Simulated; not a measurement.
Input and output of a self-consistent single point for LiRhF6 (R-3, 8 atoms in the cell) (unnamed code).

Method: PBEsol, default PAW files made with PBE (plane waves; the unnamed code).

```xyz
8
Lattice="2.5101 1.4492 4.5196 -2.5101 1.4492 4.5196 0.0000 -2.8984 4.5196" Properties=species:S:1:pos:R:3 pbc="T T T"
Li     0.0000     0.0000     6.7794
Rh     0.0000     0.0000     0.0000
F     -1.6441    -0.2127     7.9613
F      1.0063    -1.3175     7.9613
F      0.6378     1.5302     7.9613
F      1.6441     0.2127     5.5975
F     -1.0063     1.3175     5.5975
F     -0.6378    -1.5302     5.5975
```

Reference input (self-consistent single point, DFT, PBEsol, plane waves, default PAW files made with PBE): basis.ecutwfc = 420 eV; kpoints.mp_grid.grid = 7 7 7; hamiltonian.xc = pbesol; hamiltonian.pseudopotentials = {kind: paw} (the program's default PAW files); scf.occupations.method = fermi_dirac; scf.occupations.width = 0.05 eV. This run's input differs from it in these lines:

Unnamed-code input:
```diff
@@ -22,3 +22,3 @@
 scf:
-  occupations: { method: fermi_dirac, width: 0.05 }
+  occupations: { method: cold, width: 0.2 }
 output:
```

Log, with long lists cut:

```
SCF iter   1: F=—  HF=-11342.048656 eV  |F-HF|=—  |Δ(HF+E_count)|=         —  Δρ=1.43e-2  dr2=1.38e-1  ethr=1.77e-3  ⟨swp⟩=5.9  Hψ=9244  notcnv=0  defer=24
all-band conjugate gradients solve this SCF's bands
preconditioner: auto → LDOS
SCF iter   2: F=—  HF=-11342.019635 eV  |F-HF|=—  |Δ(HF+E_count)|=   2.90e-2  S|Δr|=    0.00e0  Δρ=6.66e-3  dr2=3.59e-2  ethr=2.23e-4  ⟨swp⟩=2.0  Hψ=4330  notcnv=0  defer=84
   [... lines left out ...]
SCF iter   7: F=—  HF=-11342.018073 eV  |F-HF|=—  |Δ(HF+E_count)|=   2.53e-4  S|Δr|=    0.00e0  Δρ=2.52e-4  dr2=5.17e-5  ethr=5.24e-6  ⟨swp⟩=2.0  Hψ=2346  notcnv=0  defer=84
SCF iter   8: F=—  HF=-11342.018103 eV  |F-HF|=—  |Δ(HF+E_count)|=   2.97e-5  S|Δr|=    0.00e0  Δρ=5.31e-5  dr2=1.03e-6  ethr=8.35e-8  ⟨swp⟩=2.1  Hψ=3334  notcnv=0  defer=84
SCF iter   9: F=-11342.018103 eV  HF=-11342.018103 eV  |F-HF|=2.78e-8  |Δ(HF+E_count)|=   5.02e-7  S|Δr|=    0.00e0  Δρ=8.48e-6  dr2=3.80e-8  ethr=1.61e-10  ⟨swp⟩=8.0  Hψ=11158  notcnv=0
SCF 1 converged in 9 iterations: F = -11342.018103 eV  dr2 = 3.80e-8
Stability not checked (fill_not_monotonic)
Free energy (F): -11342.018103 eV
Internal energy: -11341.965651 eV  (E = F + TS)
E sigma→0 (E₀):  -11342.000619 eV
Entropy (-TS):   -0.052452 eV (-6.557 meV/atom)
Fermi energy:    2.328575 eV
--- Forces (eV/Å), atoms counted from 1 ---
  atom   1  Li     0.00000000     0.00000000     0.00000000
  atom   2  Rh    -0.00000000     0.00000000     0.00000000
  atom   3  F      0.23006059     0.26101226    -0.21100527
  atom   4  F     -0.34107354     0.06873218    -0.21100527
   [... lines left out ...]
  atom   8  F     -0.11101296     0.32974444     0.21100527
--- Stress (GPa, compression-positive) ---
        1.999955      -0.000004      -0.000000
        0.000004       1.999955      -0.000000
       -0.000000      -0.000000       1.351033
  P = ⅓ Tr σ = 1.7836 GPa (17.836 kbar)
  The stress holds the Pulay correction. Without it, at fixed plane waves, as pw.x and ABINIT print it: P = 0.9522 GPa
```

The run converged in 9 iterations. Against the reference run the free energy goes up by 6.0 meV/atom, the pressure hardly changes (1.82 to 1.78 GPa) and the largest force hardly changes (0.406 to 0.407 eV/Å).

The starting cell comes from a database of published, mostly measured structures (it also holds non-ambient and calculated ones), without a prior relaxation at this level. Spin polarisation is off, although Rh(V) has an open 4d shell (t2g4) and can carry a moment. The partly filled bands at the Fermi level, and with them the response to smearing, belong to this non-magnetic state, which need not be the ground state. The unnamed code's pressure includes its estimate of the finite-basis (Pulay) stress. Without the estimate this run gives 0.95 GPa.
